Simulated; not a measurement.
The starting structures come from a database of crystals and need not be the phases stable at ambient conditions.

 Where the default PAW files enter, the runs use the earlier of the program's two default sets.

By LDA and PBEsol, the system below comes out a metal.

Here is the system:

```
Te
1.0
    3.15419     0.00000     0.00000
   -0.43465     4.28229     0.00000
   -0.21732     2.14114     2.30591
Te
1
Cartesian
  1.35977   2.14114   0.00000
```

Space group of this cell: R-3m. The cell is taken as given.

The current runs along the normal of the first two printed vectors, the (110) plane. All runs by the program, plane waves and PAW, without spin-orbit coupling; the base is PBEsol.

| run | mean pressure (GPa) | G/A, both spins (10¹⁵ S/m²) |
|---|---|---|
| base | -0.3 | 1.21 |
| all lengths scaled by 0.98 | 3.7 | 1.26 |
| all lengths scaled by 1.02 | -3.2 | 1.16 |
| lda in place of pbesol | -1.3 | 1.21 |
| lengths across the current scaled by 0.98, ions clamped | 2.2 | ? |
| lengths across the current scaled by 1.02, ions clamped | -2.3 | 1.17 |
| lengths along the current scaled by 0.97, ions clamped | 1.7 | 1.21 |
| lengths along the current scaled by 1.03, ions clamped | -1.9 | 1.19 |

Q: Complete the blanks.

A: 
- lengths across the current scaled by 0.98, ions clamped, G/A, both spins (10¹⁵ S/m²): 1.24
